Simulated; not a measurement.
The parent structure is CdTe in the rock salt structure (space group Fm-3m, No. 225; a = 6.0237 Å; a model cell; relaxed with 0.1 eV smearing).

Level of theory: PBE-D3(BJ), no spin-orbit coupling.

For the base:

| Quantity | Value |
|---|---|
| Pressure | 0.0 GPa |
| Band gap | zero |

Perturbation: every lattice vector is shortened by 0.97 %, atoms relaxed at fixed cell.

Question: What does the calculation give for the energy relative to the base, pressure and band gap after the change?

Answer: The energy goes up by 4.1 meV/atom; the pressure goes from zero to 1.7 GPa; the band gap stays zero.

The cells carry an imposed strain or load. Stability against distortions was not tested. The base started in Pnma and relaxed to Fm-3m at this level. The final runs are not spin-polarised. This is not the structure that CdTe has at room temperature and ambient pressure.
